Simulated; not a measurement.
Base system: Si in the diamond structure (space group Fd-3m, No. 227; a = 5.4338 Å).

Levels (PAW): PBEsol (420 eV, without spin-orbit coupling); r2SCAN (500 eV, no SOC).

Its gap is 0.47 eV with PBEsol and 0.76 eV with r2SCAN.

It is then changed as follows: full substitution Si → C, then cell and atoms are relaxed.

With PBEsol the gap becomes 4.03 eV.

If the r2SCAN correction stayed the same, what would the r2SCAN gap be, and what does the r2SCAN run give?

A rigid correction of +0.29 eV gives 4.32 eV. The r2SCAN run gives 4.38 eV, so the correction itself changes by +0.06 eV.

Single points use the geometry relaxed with PBEsol. No phonon test of stability was made.
